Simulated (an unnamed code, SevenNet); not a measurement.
For spinel CdAl₂O₄, the machine-learned potential SevenNet-l3i5 (trained on PBE and PBE+U data) gives:

* **equilibrium lattice constant a**: 8.472 Å
* **bulk modulus**: 176 GPa

Task: What does r²SCAN (plane waves, PAW; the unnamed code) give for the same quantities?

Result: 
- lattice constant a: 8.375 Å (shrinks by 1.1 %)
- bulk modulus: 196 GPa (rises by 11 %)

Changes are worked out from the printed values.

Unless a cell is named, each level is at its own relaxed cell (SevenNet-l3i5 10.86, r²SCAN 10.49 Å³/atom).

The unnamed code's density-functional and Hartree–Fock values are scalar-relativistic unless marked +SOC, with PAW data made under PBE.
